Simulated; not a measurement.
**(SrTiO3)2/(BaTiO3)8 cubic perovskite (001) superlattice on KTaO3 (BaTiO3 held in this type, which need not be the stable form; untilted and non-polar, as the cell's symmetry holds it, where a distortion can lie lower)**

A (001) superlattice of 2 unit cells of SrTiO3 and 8 of BaTiO3 (both in the cubic perovskite type), in-plane lattice that of KTaO3; the cell holds Sr2O30Ti10Ba8 (BaTiO3 held in this type, which need not be the stable form; untilted and non-polar, as the cell's symmetry holds it, where a distortion can lie lower).

Values marked by level come from PBE (plane waves to 420 eV, PAW); HSE06 (plane waves to 420 eV, PAW). Geometries and values that name no level are of the first. Spin–orbit coupling is left out; the runs are not spin-polarised; PBE gaps are too small against experiment. Its k-point mesh 6×6×1, Fermi–Dirac width 0.01 eV. HSE06 ran on meshes of its own (4×4×1); its edges and gaps are taken over the mesh and over extra points off it, mostly where PBE has its edges.

| Item | Result |
|---|---|
| period | 39.89 Å |
| in-plane lattice vector | 4.025 Å |
| strain of bulk SrTiO3 held on this lattice, in plane and along the normal | +2.24 %, then -1.30 % |
| PBE gap of the superlattice over the mesh and listed points off it | 1.75 eV |
| HSE06 gap of the superlattice over the mesh and listed points off it | 3.10 eV |

```yaml
crystal:
  lattice:
    - [4.02460, 0.00000, 0.00000]
    - [0.00000, 4.02460, 0.00000]
    - [0.00000, 0.00000, 39.89189]
  atoms:
    - { symbol: Sr, position: [0.00000, 0.00000, 0.99962] }
    - { symbol: O, position: [0.50000, 0.50000, 0.99958] }
    - { symbol: Ti, position: [0.50000, 0.50000, 0.04831] }
    - { symbol: O, position: [0.50000, 0.00000, 0.04831] }
    - { symbol: O, position: [0.00000, 0.50000, 0.04831] }
    - { symbol: Sr, position: [0.00000, 0.00000, 0.09699] }
    - { symbol: O, position: [0.50000, 0.50000, 0.09703] }
    - { symbol: Ti, position: [0.50000, 0.50000, 0.14554] }
    - { symbol: O, position: [0.50000, 0.00000, 0.14486] }
    - { symbol: O, position: [0.00000, 0.50000, 0.14486] }
    - { symbol: Ba, position: [0.00000, 0.00000, 0.19586] }
    - { symbol: O, position: [0.50000, 0.50000, 0.19602] }
    - { symbol: Ti, position: [0.50000, 0.50000, 0.24625] }
    - { symbol: O, position: [0.50000, 0.00000, 0.24621] }
    - { symbol: O, position: [0.00000, 0.50000, 0.24621] }
    - { symbol: Ba, position: [0.00000, 0.00000, 0.29662] }
    - { symbol: O, position: [0.50000, 0.50000, 0.29662] }
    - { symbol: Ti, position: [0.50000, 0.50000, 0.34695] }
    - { symbol: O, position: [0.50000, 0.00000, 0.34695] }
    - { symbol: O, position: [0.00000, 0.50000, 0.34695] }
    - { symbol: Ba, position: [0.00000, 0.00000, 0.39729] }
    - { symbol: O, position: [0.50000, 0.50000, 0.39729] }
    - { symbol: Ti, position: [0.50000, 0.50000, 0.44763] }
    - { symbol: O, position: [0.50000, 0.00000, 0.44763] }
    - { symbol: O, position: [0.00000, 0.50000, 0.44763] }
    - { symbol: Ba, position: [0.00000, 0.00000, 0.49797] }
    - { symbol: O, position: [0.50000, 0.50000, 0.49797] }
    - { symbol: Ti, position: [0.50000, 0.50000, 0.54831] }
    - { symbol: O, position: [0.50000, 0.00000, 0.54831] }
    - { symbol: O, position: [0.00000, 0.50000, 0.54831] }
    - { symbol: Ba, position: [0.00000, 0.00000, 0.59864] }
    - { symbol: O, position: [0.50000, 0.50000, 0.59864] }
    - { symbol: Ti, position: [0.50000, 0.50000, 0.64898] }
    - { symbol: O, position: [0.50000, 0.00000, 0.64898] }
    - { symbol: O, position: [0.00000, 0.50000, 0.64898] }
    - { symbol: Ba, position: [0.00000, 0.00000, 0.69932] }
    - { symbol: O, position: [0.50000, 0.50000, 0.69932] }
    - { symbol: Ti, position: [0.50000, 0.50000, 0.74966] }
    - { symbol: O, position: [0.50000, 0.00000, 0.74966] }
    - { symbol: O, position: [0.00000, 0.50000, 0.74966] }
    - { symbol: Ba, position: [0.00000, 0.00000, 0.79999] }
    - { symbol: O, position: [0.50000, 0.50000, 0.79999] }
    - { symbol: Ti, position: [0.50000, 0.50000, 0.85037] }
    - { symbol: O, position: [0.50000, 0.00000, 0.85040] }
    - { symbol: O, position: [0.00000, 0.50000, 0.85040] }
    - { symbol: Ba, position: [0.00000, 0.00000, 0.90075] }
    - { symbol: O, position: [0.50000, 0.50000, 0.90059] }
    - { symbol: Ti, position: [0.50000, 0.50000, 0.95108] }
    - { symbol: O, position: [0.50000, 0.00000, 0.95175] }
    - { symbol: O, position: [0.00000, 0.50000, 0.95175] }
```
